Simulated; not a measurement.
## A computed series for Mg2Sn: response to strain

Take Mg₂Sn (space group Fm-3m, No. 225; a = 6.818 Å; relaxed with 0.1 eV smearing) as the base. Axes: x, y, z lie along the cube axes.

Strains are applied to the cell and any free atomic positions relax; under biaxial strain the out-of-plane vector relaxes too.

Computed with Kohn–Sham DFT with the PBE functional, run with PAW and 420 eV plane waves, without spin-orbit coupling.

Candidates:
(a) biaxial strain −0.42 %, plane normal [111], relaxed out of plane
(b) biaxial strain +1.25 %, plane normal [111], relaxed out of plane
(c) biaxial strain +0.83 %, plane normal [111], relaxed out of plane
(d) biaxial strain −1.67 %, plane normal [111], relaxed out of plane
(e) biaxial strain −1.25 %, plane normal [111], relaxed out of plane

### Question
Order them by out-of-plane strain, highest first.

### Answer
(d) biaxial strain −1.67 %, plane normal [111], relaxed out of plane (+0.89 %), (e) biaxial strain −1.25 %, plane normal [111], relaxed out of plane (+0.66 %), (a) biaxial strain −0.42 %, plane normal [111], relaxed out of plane (+0.23 %), (c) biaxial strain +0.83 %, plane normal [111], relaxed out of plane (-0.43 %), (b) biaxial strain +1.25 %, plane normal [111], relaxed out of plane (-0.64 %)

Stability against distortions was not tested.
